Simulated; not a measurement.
# Mg3Sb2: element substitutions

The reference is Mg$_{3}$Sb$_{2}$ (space group P-3m1, No. 164; a = 4.551 Å, c = 7.181 Å).

Each row replaces one element on all its sites; cell and atoms are relaxed.

Levels (PAW): PBEsol (420 eV, scalar-relativistic without spin-orbit coupling); r2SCAN (500 eV, spin-orbit coupling left out).

Band gaps by level, all at the geometries relaxed with PBEsol:

```tsv
case	PBEsol	r2SCAN
base	0.15 eV	0.55 eV
Sb → Fe	zero	zero
Mg → Ca	0.35 eV	___
```

Q: What belongs in the blanks?

A: 
- Mg → Ca, r2SCAN: 0.63 eV

Mg3Fe2 was run as a ferromagnet, and other magnetic orders of it were not ruled out; Mg3Sb2 and Ca3Sb2 were run without spin polarisation. Single points use the geometry relaxed with PBEsol. With Sb present, leaving out spin-orbit coupling can change the band edges. No phonon test of stability was made. As relaxed here, Mg3Fe2 and Ca3Sb2 are hypothetical phases, not in the database extracts checked. Mg3Fe2 and Ca3Sb2 changed shape or symmetry markedly on relaxing and may have left the parent's structure type. The zero or small gap of Mg3Sb2 can change with the level of theory.
